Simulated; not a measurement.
Terminations of the (113) surface of germanium, measured from the surface '1 pair of surface atoms bonded, H on every dangling bond'. Atoms come from or go to: Cl: ½ Cl2(g), Ge: germanium, H: ½ H2(g), P: black phosphorus, Si: silicon. ΔE is the energy of forming the row's surface from that one (negative: more stable at these reservoirs); the vacuum level's shift is aligned on the shared bottom. No zero-point or thermal terms. These are constructed structures in small cells; real faces may alloy, dewet or reconstruct in larger ones, and not all known structures of the face are among them. Slabs of about 14 Å with all that they carry, Fermi-Dirac smearing of 0.025 eV. Bottom of the slabs: built like the top, H on every dangling bond, free. Relaxed from the named starts with such symmetry as they have, on meshes of like density; energies extrapolated to zero smearing; no spin-orbit coupling, no U. Spin-polarised runs, if any, are marked in brackets, and their order is one that fits the cell; the others ran without spin. Where a second, spin-polarised start was run, the lower counts. A dash marks a value that is undefined for that row (no clear gap, or no work function of a gapped slab) or was not read reliably on its mesh.

Level of theory: PBE (plane waves to 420 eV, PAW).

```csv
surface,atoms added per 1x1,ΔE per 1x1 (eV),slab gap (eV),shift of the vacuum level (eV),work function (eV)
"1 pair of surface atoms bonded, Cl on a paired Ge at depth 0.0 Å, H on the other 3 dangling bonds","+0.5 Cl, -0.5 H",-0.75,0.77,0.63,–
"1 pair of surface atoms bonded, P on one of 4 surface atoms (three bonds, no cap there), H on every dangling bond elsewhere","-0.5 Ge, -0.5 H, +0.5 P",(withheld),0.71,0.17,–
"1 pair of surface atoms bonded, H on 3 of 4 dangling bonds, none on a paired Ge at depth 0.0 Å [spin, 0.9 μB a cell]",-0.5 H,0.36,–,0.07,4.65
"unpaired: 0 pairs of surface atoms bonded, H on every dangling bond (like top atoms buckled by 1.0 Å)",+1 H,0.14,0.78,-0.02,–
"1 pair of surface atoms bonded, H on a one-bond Ge at depth 0.4 Å, Cl on the other 3 dangling bonds","+1.5 Cl, -1.5 H",-2.11,0.77,1.40,–
"1 pair of surface atoms bonded, Cl on a one-bond Ge at depth 0.4 Å, H on the other 3 dangling bonds","+0.5 Cl, -0.5 H",-0.76,0.73,0.59,–
"1 pair of surface atoms bonded, no caps [spin start, no net moment]",-2 H,0.80,(withheld),0.01,–
"1 pair of surface atoms bonded, Si on the surface atoms and those under them, no caps","-4 Ge, -2 H, +4 Si",1.55,0.54,0.33,–
"1 pair of surface atoms bonded, Si on all atoms bonded under the surface atoms, H on every dangling bond","-2 Ge, +2 Si",(withheld),0.84,0.01,–
"1 pair of surface atoms bonded, Si on all surface atoms, H on every dangling bond","-2 Ge, +2 Si",-0.15,0.76,-0.02,–
"1 pair of surface atoms bonded, P on one of 4 surface atoms, no caps [spin start, no net moment]","-0.5 Ge, -2 H, +0.5 P",0.72,–,0.08,4.27
"1 pair of surface atoms bonded, Si on all atoms bonded under the surface atoms, no caps","-2 Ge, -2 H, +2 Si",1.02,0.45,0.11,–
```

Problem. Some entries are withheld; supply them.

Solution. 
- 1 pair of surface atoms bonded, P on one of 4 surface atoms (three bonds, no cap there), H on every dangling bond elsewhere, ΔE per 1x1 (eV): -0.04
- 1 pair of surface atoms bonded, no caps [spin start, no net moment], slab gap (eV): 0.37
- 1 pair of surface atoms bonded, Si on all atoms bonded under the surface atoms, H on every dangling bond, ΔE per 1x1 (eV): 0.12
